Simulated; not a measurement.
Start of a relaxation of a bare W wire along [100], 37 atoms a period:

```xyz
37
Lattice="24.0000 0.0000 0.0000 0.0000 24.0000 0.0000 0.0000 0.0000 3.1700" Properties=species:S:1:pos:R:3 pbc="T T T"
W      5.6600     8.8300     0.0000
W      5.6600    12.0000     0.0000
W      5.6600    15.1700     0.0000
W      7.2450     7.2450     1.5850
W      7.2450    10.4150     1.5850
W      7.2450    13.5850     1.5850
W      7.2450    16.7550     1.5850
W      8.8300     5.6600     0.0000
W      8.8300     8.8300     0.0000
W      8.8300    12.0000     0.0000
W      8.8300    15.1700     0.0000
W      8.8300    18.3400     0.0000
W     10.4150     7.2450     1.5850
W     10.4150    10.4150     1.5850
W     10.4150    13.5850     1.5850
W     10.4150    16.7550     1.5850
W     12.0000     5.6600     0.0000
W     12.0000     8.8300     0.0000
W     12.0000    12.0000     0.0000
W     12.0000    15.1700     0.0000
W     12.0000    18.3400     0.0000
W     13.5850     7.2450     1.5850
W     13.5850    10.4150     1.5850
W     13.5850    13.5850     1.5850
W     13.5850    16.7550     1.5850
W     15.1700     5.6600     0.0000
W     15.1700     8.8300     0.0000
W     15.1700    12.0000     0.0000
W     15.1700    15.1700     0.0000
W     15.1700    18.3400     0.0000
W     16.7550     7.2450     1.5850
W     16.7550    10.4150     1.5850
W     16.7550    13.5850     1.5850
W     16.7550    16.7550     1.5850
W     18.3400     8.8300     0.0000
W     18.3400    12.0000     0.0000
W     18.3400    15.1700     0.0000
```

The numbers are results of PBE (plane waves to 420 eV, PAW), not measurements. Mesh 1×1×20. No spin polarisation, so a magnetic state wasn't tested. Periodic along z alone, with about 11 Å of vacuum beside it. An idealised model, cut from the bulk lattice. Values not marked SOC lack spin–orbit coupling. Fermi–Dirac width 0.05 eV. Atoms and the period are free.

Question: What does it relax into, and how much energy is released?

Answer: The free energy falls by 2.519 eV a period.

```xyz
37
Lattice="24.0000 0.0000 0.0000 0.0000 24.0000 0.0000 0.0000 0.0000 3.1337" Properties=species:S:1:pos:R:3 pbc="T T T"
W      5.8247     8.8235     0.0000
W      5.7630    12.0000     0.0000
W      5.8247    15.1765     0.0000
W      7.2718     7.2718     1.5669
W      7.2003    10.4271     1.5669
W      7.2003    13.5729     1.5669
W      7.2718    16.7282     1.5669
W      8.8235     5.8247     0.0000
W      8.8293     8.8293     0.0000
W      8.8508    12.0000     0.0000
W      8.8293    15.1707     0.0000
W      8.8235    18.1753     0.0000
W     10.4271     7.2003     1.5669
W     10.4102    10.4102     1.5669
W     10.4102    13.5898     1.5669
W     10.4271    16.7997     1.5669
W     12.0000     5.7630     0.0000
W     12.0000     8.8508     0.0000
W     12.0000    12.0000     0.0000
W     12.0000    15.1492     0.0000
W     12.0000    18.2370     0.0000
W     13.5729     7.2003     1.5669
W     13.5898    10.4102     1.5669
W     13.5898    13.5898     1.5669
W     13.5729    16.7997     1.5669
W     15.1765     5.8247     0.0000
W     15.1707     8.8293     0.0000
W     15.1492    12.0000     0.0000
W     15.1707    15.1707     0.0000
W     15.1765    18.1753     0.0000
W     16.7282     7.2718     1.5669
W     16.7997    10.4271     1.5669
W     16.7997    13.5729     1.5669
W     16.7282    16.7282     1.5669
W     18.1753     8.8235     0.0000
W     18.2370    12.0000     0.0000
W     18.1753    15.1765     0.0000
```
